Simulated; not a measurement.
AlP in the zinc blende type, held in plane at the (110) lattices named and relaxed along the normal at PBE; tensile side. Left out are strains over 5 %, unequal in-plane strains and gaps under 0.1 eV.

These are PBE (plane waves to 420 eV, PAW) values and carry that method's errors. Scalar-relativistic, without spin–orbit coupling, whose effect is small for elements as light as Al and P.

```
in-plane lattice of  in-plane strain (%)  PBE gap (eV)
-------------------  -------------------  ------------
Si +1 %                           0.3300          1.61
Si +2 %                            1.320          1.55
Si +3 %                            2.320          1.50
BeTe                               2.830          1.47
CuBr                               3.900      withheld
AlAs                               4.010          1.40
```

**Question.** Fit y = a + b x to the rows shown by least squares, with x the second column and y the third, and predict the withheld row.

**Answer.** The fit gives a = 1.628 and b = -0.0564, with a root-mean-square miss of 0.002 on the rows shown. At x = 3.900 it predicts 1.41; the run gives 1.40, a miss of +0.01.
